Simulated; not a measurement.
Worked calculations on one periodic cell of amorphous Zr$_{40}$O$_{80}$: Zr40O80, 120 atoms, volume 1479.0 Å³, made by a melt-quench on the CHGNet potential and relaxed with DFT. O atoms were pushed apart under 1.9 Å during the dynamics, to hinder bonds among them. It is a model cell: composition and starting density were chosen by hand, and all elements were melted together. Cycles of charging were run to anneal it. The numbers are results of PBE, scalar-relativistic without spin-orbit coupling (plane waves to 420 eV, PAW), not measurements. Sampling: a 2×2×2 Γ-centred mesh; Fermi-Dirac width 0.02 eV; no spin polarisation. Its volume was held where the quench left it, its shape was free, and it stands at a mean pressure of -3.9 GPa with stress components up to 3.9 GPa; the relaxation ran on the zone centre alone. Its density went from a set 5.53 to 5.53 g/cm³. The cell is small and was quenched far faster than a real film, so it is one sample of the glass.

Count formal charges (Zr +4, O -2). What does the count lead one to expect at the Fermi level, and what does the calculation give?

40 × (+4) + 80 × (-2) = 0. The charges balance, so the anion-derived valence states can be full and a gap can open. On this mesh the highest filled and lowest empty level lie 3.14 eV apart, the PBE gap of this cell, with a localised state at one edge or both.

Four energies for an added electron at PBE on the zone centre alone (charged cells in a uniform background, spin-polarised): neutral at the neutral geometry -212942.660 eV; charged at the neutral geometry -212929.335 eV; charged and relaxed -212929.403 eV; neutral at the charged geometry -212942.559 eV.

Find the two relaxation energies and their sum, the reorganisation energy.

On charging: -212929.335 − (-212929.403) = 0.068 eV. On discharging: -212942.559 − (-212942.660) = 0.101 eV. The sum is 0.169 eV. The carrier's level spreads over 31 of the 120 atoms' worth, more than a fifth of the atoms or a third of the atoms of its main element (six at least), and the sum is small, so it counts as a band carrier, whose relaxation energy shrinks as the cell grows. PBE's self-interaction favours spread-out carriers, so a hybrid can localise more.

Four energies for a hole at PBE on the zone centre alone (charged cells in a uniform background, spin-polarised): neutral at the neutral geometry -212942.660 eV; charged at the neutral geometry -212952.626 eV; charged and relaxed -212953.131 eV; neutral at the charged geometry -212941.544 eV.

Find the two relaxation energies and their sum, the reorganisation energy.

On charging: -212952.626 − (-212953.131) = 0.505 eV. On discharging: -212941.544 − (-212942.660) = 1.116 eV. The sum is 1.621 eV. The carrier's level spreads over 3 of the 120 atoms' worth, so it counts as localised, most on one O atom with neighbours Zr 2.06 Å, Zr 2.19 Å, Zr 2.21 Å (neutral geometry). The values are uncorrected: the image energy of a point charge in this cell, 2.84 × 14.40 / (2 × 11.4) = 1.8 eV before screening, is screened by electrons alone at the fixed geometry and by ions too after relaxing, and the carrier can be spread before it relaxes, so each term can be off by up to that value times 1/ε∞, some tenths of an eV. PBE's self-interaction favours spread-out carriers, so a hybrid can localise more.
